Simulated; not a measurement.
A self-consistent single point of HfRu3 (P6_3/mmc, 8 atoms in the cell) with the unnamed code.

Method of the run: LDA (PW92), PAW files made with PBE (plane waves; the unnamed code).

```
HfRu3
1.0
    5.66451     0.00000     0.00000
   -2.83225     4.90561     0.00000
    0.00000     0.00000     4.45928
Hf Ru
2 6
Direct
  0.66667   0.33333   0.25000
  0.33333   0.66667   0.75000
  0.32920   0.16460   0.75000
  0.67080   0.83540   0.25000
  0.16460   0.32920   0.25000
  0.83540   0.67080   0.75000
  0.83540   0.16460   0.75000
  0.16460   0.83540   0.25000
```

Reference input (self-consistent single point, DFT, PBEsol, plane waves, PAW files made with PBE): basis.ecutwfc = 30.9 Ry; kpoints.mp_grid.grid = 4 4 5; hamiltonian.xc = pbesol; hamiltonian.pseudopotentials = {kind: paw} (the program's default PAW files); scf.occupations.method = gaussian; scf.occupations.width = 0.0073 Ry. This run's input differs from it in these lines:

Unnamed-code input:
```diff
@@ -19,3 +19,3 @@
 hamiltonian:
-  xc: pbesol
+  xc: lda
   pseudopotentials: { paw: { folder: ./paw }, kind: paw }
```

The program printed (abridged):

```
SCF iter   1: F=—  HF=-65539.443759 eV  |F-HF|=—  |Δ(HF+E_count)|=         —  Δρ=3.05e-1  dr2=2.53e2  ethr=3.10e-3  ⟨swp⟩=5.0  Hψ=3285  notcnv=0
all-band conjugate gradients solve this SCF's bands
preconditioner: auto → Kerker (q_TF=auto, 2.810 Å⁻¹)
SCF iter   2: F=—  HF=-65513.370539 eV  |F-HF|=—  |Δ(HF+E_count)|=    2.61e1  Δρ=1.38e-1  dr2=5.67e1  ethr=3.10e-3  ⟨swp⟩=3.0  Hψ=2207  notcnv=0  defer=85
   [... lines left out ...]
SCF iter   7: F=—  HF=-65505.910840 eV  |F-HF|=—  |Δ(HF+E_count)|=   2.03e-3  Δρ=2.63e-4  dr2=8.99e-5  ethr=2.37e-6  ⟨swp⟩=2.1  Hψ=1489  notcnv=0  defer=81
SCF iter   8: F=—  HF=-65505.910871 eV  |F-HF|=—  |Δ(HF+E_count)|=   3.10e-5  Δρ=1.34e-4  dr2=5.22e-5  ethr=6.08e-8  ⟨swp⟩=2.0  Hψ=1887  notcnv=0  defer=81
SCF iter   9: F=—  HF=-65505.910857 eV  |F-HF|=—  |Δ(HF+E_count)|=   1.41e-5  Δρ=4.13e-5  dr2=3.15e-6  ethr=3.53e-8  ⟨swp⟩=2.0  Hψ=1486  notcnv=0  defer=81
SCF iter  10: F=-65505.910856 eV  HF=-65505.910856 eV  |F-HF|=4.81e-8  |Δ(HF+E_count)|=   8.83e-7  Δρ=8.50e-6  dr2=7.36e-8  ethr=6.76e-11  ⟨swp⟩=9.6  Hψ=5558  notcnv=0
SCF 1 converged in 10 iterations: F = -65505.910856 eV  dr2 = 7.36e-8
Free energy (F): -65505.910856 eV
Internal energy: -65505.861595 eV  (E = F + TS)
E sigma→0 (E₀):  -65505.886225 eV
Entropy (-TS):   -0.049262 eV (-6.158 meV/atom)
Fermi energy:    21.048243 eV
--- Forces (eV/Å), atoms counted from 1 ---
  atom   1  Hf     0.00000000    -0.00000000     0.00000000
  atom   2  Hf     0.00000000     0.00000000     0.00000000
  atom   3  Ru    -0.05581890    -0.03222705     0.00000000
  atom   4  Ru     0.05581890     0.03222705     0.00000000
  atom   5  Ru    -0.00000000    -0.06445411     0.00000000
  atom   6  Ru     0.00000000     0.06445411     0.00000000
  atom   7  Ru     0.05581890    -0.03222705     0.00000000
  atom   8  Ru    -0.05581890     0.03222705     0.00000000
--- Stress (GPa, compression-positive) ---
      -13.971375       0.000000       0.000000
        0.000000     -13.971375       0.000000
        0.000000       0.000000     -16.569681
  P = ⅓ Tr σ = -14.8375 GPa (-148.375 kbar)
  The stress holds the Pulay correction. Without it, at fixed plane waves, as pw.x and ABINIT print it: P = -15.0174 GPa
```

The run converged in 10 iterations. Against the reference run the pressure goes from -9.48 to -14.84 GPa and the largest force moves little (0.066 to 0.064 eV/Å).

The starting cell comes from a database of computed structures (which also holds hypothetical and non-ambient phases and stackings), without a prior relaxation at this level. Spin polarisation is off. With a pressure of about -15 GPa the cell is away from its equilibrium volume at this level. The unnamed code's pressure includes its estimate of the finite-basis (Pulay) stress.
